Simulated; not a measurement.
Given:

```
CELL_PARAMETERS angstrom
      3.73090     0.00000     0.00000
      0.00000     3.73090     0.00000
      1.86545    -1.86545     2.72603
ATOMIC_POSITIONS crystal
  Zn 0.00000 0.00000 0.00000
  S  0.75000 0.75000 0.50000
```

No spin polarisation.

All numbers come from PBEsol, no spin-orbit coupling. Γ-centred 11×11×11 mesh, Fermi–Dirac width 0.05 eV.

Q: Predict the valence-band top at Γ, pressure, band gap and gap character.

A: The valence-band top at Γ (three highest levels, from the VBM) is 0.00, 0.00, -0.13 eV and the pressure (mean of the normal stresses, compression positive) is 0.98 GPa. The band gap is 2.09 eV and the gap character is direct at Γ.

The cells carry an imposed strain or load. No phonon test of stability was made. The cell was made from ZnS in the zinc blende structure (space group F-43m, No. 216) by this change: biaxial strain −1.50 %, plane normal [001], relaxed out of plane.
